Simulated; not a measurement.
Consider SiC in the zinc blende structure (space group F-43m, No. 216; a = 4.380 Å). Axes: x, y, z lie along the cube axes.

Level of theory: PBE (PAW, no SOC).

Base values:

* **Valence-band top at Γ**: 0.00, 0.00, 0.00 eV
* **Shortest interatomic distance**: 1.896 Å

It is then changed as follows: uniaxial strain ε_zz = +3.00 %, all other strain components held at zero, atoms relaxed at fixed cell.

### Question
Estimate the effect on the valence-band top at Γ.

### Answer
The valence-band top at Γ (three highest levels, from the VBM) becomes 0.00, 0.00, -0.21 eV (base: 0.00, 0.00, 0.00 eV).

### Question
Predict the new shortest interatomic distance.

### Answer
The shortest interatomic distance increases by 0.0192 Å, from 1.896 Å to 1.916 Å.

The levels and masses belong to the bands next to the band gap. No phonon test of stability was made.
